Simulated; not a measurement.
Consider CsPbCl₃ in the cubic perovskite structure (space group Pm-3m, No. 221; a = 5.619 Å).

It is then changed as follows: La takes the place of Cs on all its sites, then cell and atoms are relaxed.

Levels (PAW): PBEsol (420 eV, spin-orbit coupling left out); r2SCAN (500 eV, no spin-orbit coupling).

The geometry is relaxed with PBEsol.

PBEsol pressure: 0.0 GPa
PBEsol largest site moment: 0.99 μB
PBEsol magnetic state: ferromagnetic

Q: Predict the pressure, largest site moment and magnetic state from r2SCAN.

A: The pressure goes from zero to 1.4 GPa; the largest site moment increases by 0.155 μB (0.99 μB → 1.15 μB); the magnetic state is still ferromagnetic.

Other magnetic orders, which the real material may have, were not ruled out. Single points use the geometry relaxed with PBEsol. Their cutoffs differ, which shifts pressures a little. No phonon test of stability was made. As relaxed here, LaPbCl3 is a hypothetical phase, not in the database extracts checked. Many cubic perovskites are stable only at high temperature; tilts and polar distortions were not tested. This is not the structure that CsPbCl3 has at room temperature and ambient pressure.
